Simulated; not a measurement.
ZrO2 (Pca2₁, No. 29), treated with HSE06 (plane waves, PAW).

Run with plane-wave cutoff 460 eV, 4×4×4 k mesh, Fermi–Dirac smearing 0.01 eV, scalar-relativistic PAW data made under PBE.

Computed at the level's own relaxed cell.

Q: Estimate the band gap, smallest direct gap on the k points sampled and Γ–Γ gap that the calculation returns.

A: 
- band gap: 5.58 eV (on the SCF k mesh)
- smallest direct gap on the k points sampled: 5.71 eV
- Γ–Γ gap: 6.13 eV

Spin–orbit coupling is not included.

The result took very roughly 30 core-minutes.
